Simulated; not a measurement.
Uncharged defects in Cu (fcc): r2SCAN from PBE

Each row is the formation energy of a neutral defect against the perfect crystal and the reservoirs named with it. Values in eV. V_X is an empty X site, X_Y an X atom on a Y site, X_i an atom off the sites. Rows that turn metallic or change their spin order or moment between the two levels are left out.

Computed with an electronic-structure code (plane waves, PAW), the program's default PAW set, cutoff 420 eV, 500 eV for r2SCAN. The structures are at rest with PBE, within the held lattices; other levels are single points on them. Neutral cells; Fermi-Dirac smearing of at most 0.10 eV in the solids, energies taken to zero width. The lattices are those relaxed with PBE, so at other levels the solids can be strained, which adds to the spread. A dispersion term (D3(BJ), or D4 for r2SCAN) was computed beside these levels and is taken off wherever the name lacks it. The PAW files were made for PBE and serve at the other functionals too. Space groups of crystals are read within 0.01 Å. No zero-point or thermal terms. Spin-orbit coupling is left out. No Hubbard U is applied. No correction for cell size. Mesh and cell size may move defect energies by 0.1 eV or more.
- A cell is symmetric and got no random move, so less symmetric positions weren't tried (all rows).
- A relaxation starts from a structure prepared with the learned potential CHGNet (all rows).
- A relaxation runs on a coarser mesh than the energies (all rows).

| system | spin state with PBE | PBE | r2SCAN |
|---|---|---|---|
| 1. Al_Cu (64 sites; Al (fcc)) | solids without spin | -0.77 | -0.88 |
| 2. Cl_i (64 sites; Cl_i amid 6 Cu; Cl2 (gas)) | solids without spin | 4.20 | 3.26 |
| 3. Pt_Cu (64 sites; Pt (fcc)) | solids without spin | -0.51 | -0.76 |
| 4. Rh_Cu (64 sites; Rh (fcc)) | solids without spin | 0.04 | -0.10 |
| 5. Sn_Cu (64 sites; Sn (white tin)) | solids without spin | 0.42 | … |
| 6. Os_Cu (64 sites; Os (hcp)) | solids without spin | 1.58 | 1.49 |
| 7. Cl_Cu (64 sites; Cl2 (gas)) | solids without spin | 1.67 | 1.33 |
| 8. Ru_Cu (64 sites; Ru (hcp)) | solids without spin | 1.06 | 0.99 |

Fit a straight line of the r2SCAN value against the PBE value to the complete rows and predict the withheld entry.

With x = the PBE value and y = the r2SCAN value, the seven complete rows give Σx = 7.27, Σy = 5.33, Σx² = 24.9035, Σxy = 20.3779. The slope is b = (nΣxy − ΣxΣy)/(nΣx² − (Σx)²) = 0.855 and the intercept a = (Σy − bΣx)/n = -0.127 eV. The fitted rows themselves scatter about the line by 0.17 eV (root mean square; median size 0.20), most for row 6 (0.27). For row 5, x = 0.42 gives y = -0.127 + (0.855) × (0.42) = 0.23 eV. The run itself gives 0.04 eV, so the line misses by 0.19 eV.

The program is a quantum-chemistry and plane-wave code.
